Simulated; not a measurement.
Consider CdSe in the zinc blende structure (space group F-43m, No. 216; a = 6.196 Å). Axes: x, y, z lie along the cube axes.

Method: PBE, PAW, cutoff 420 eV, no SOC, earlier PAW set.

For the base:

- Valence-band top at Γ = 0.00, 0.00, 0.00 eV
- Gap character = direct at Γ

One thing is altered: uniaxial stress, 2 GPa compression along x, with the cell and atoms free to relax against it.

Question: What does the calculation give for the strain response after the change?

Answer: The strain response (xx, yy, zz) comes out as (−11.72, +4.95, +4.95) %.

Question: Estimate the effect on the valence-band top at Γ.

Answer: The valence-band top at Γ (three highest levels, from the VBM) changes from 0.00, 0.00, 0.00 eV to 0.00, -0.39, -0.39 eV.

Question: What does the calculation give for the energy relative to the base after the change?

Answer: The energy increases by 26 meV/atom.

Question: What happens to the gap character?

Answer: The gap character remains direct at Γ.

Beyond what the load breaks, stability against distortions was not tested. The zero or small gap of CdSe under uniaxial stress, 2 GPa compression along x can change with the level of theory. Labels are those of the standard path for the cell's own space group.
